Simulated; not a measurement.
**MgTe: response to strain**

Consider MgTe in the wurtzite structure (space group P6_3mc, No. 186).

```
CELL_PARAMETERS angstrom
      4.50890     0.00000     0.00000
     -2.25445     3.90482     0.00000
      0.00000     0.00000     7.33770
ATOMIC_POSITIONS crystal
  Mg 0.33333 0.66667 0.99977
  Mg 0.66667 0.33333 0.49977
  Te 0.33333 0.66667 0.37623
  Te 0.66667 0.33333 0.87623
```

Cartesian axes are those of the cell as printed.

Strains are applied to the cell and any free atomic positions relax; under biaxial strain the out-of-plane vector relaxes too.

Level of theory: LDA (PAW; 420 eV plane waves; spin-orbit coupling left out).

Candidates:
(a) biaxial strain −0.60 %, plane normal [001], relaxed out of plane
(b) biaxial strain −1.20 %, plane normal [001], relaxed out of plane
(c) biaxial strain −3.00 %, plane normal [001], relaxed out of plane

Notes on the quantities. in-plane stress: mean in-plane stress (compression positive).

### Question
Estimate the in-plane stress of each in GPa, lowest first.

### Answer
(a) biaxial strain −0.60 %, plane normal [001], relaxed out of plane (+0.4 GPa), (b) biaxial strain −1.20 %, plane normal [001], relaxed out of plane (+0.8 GPa), (c) biaxial strain −3.00 %, plane normal [001], relaxed out of plane (+2.0 GPa)

Whether these cells are dynamically stable was not tested.
